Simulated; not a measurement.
## Be2C: tensor shear ε_xy = +2.00 %

Base system: Be$_{2}$C (space group Fm-3m, No. 225; a = 4.328 Å). Axes: x, y, z lie along the cube axes.

It is then changed as follows: tensor shear ε_xy = +2.00 % (engineering shear γ = 0.0400); the atoms relax in the strained cell.

Calculations: PBE/PAW, no spin-orbit coupling. k-mesh 13×13×13 (Γ-centred); smearing 0.05 eV (Fermi–Dirac).

```csv
quantity,base,changed,shift
volume per atom,6.76 Å³,6.76 Å³,0.00 Å³
space group,Fm-3m (No. 225),Immm (No. 71),–
shortest interatomic distance,187.4 pm,184.7 pm,-2.77 pm
energy relative to the base (free energy F),0 meV/atom,+6.9 meV/atom,+6.9 meV/atom
"pressure (mean of the normal stresses, compression positive)",-0.01 GPa,0.43 GPa,+0.433 GPa
band gap,1.17 eV,1.04 eV,-0.13 eV
gap character,–,"indirect, Γ → X",–
smallest direct gap,4.14 eV,3.66 eV,-0.48 eV
"valence-band top at Γ (three highest levels, from the VBM)","0.00, 0.00, 0.00 eV","0.00, -0.08, -0.14 eV",–
"valley order (the lowest conduction-band minima on the path, energy above the VBM, named in the base's zone)",X along ⟨100⟩ 1.17 eV,X along [001] 1.04 eV; X along [100] 1.10 eV,–
"stress (xx, yy, zz, yz, xz, xy; compression positive)",–,"(0.53, 0.53, 0.23, 0.00, 0.00, -8.14) GPa",–
```

Stability against distortions was not tested. Labels are those of the standard path for the cell's own space group.
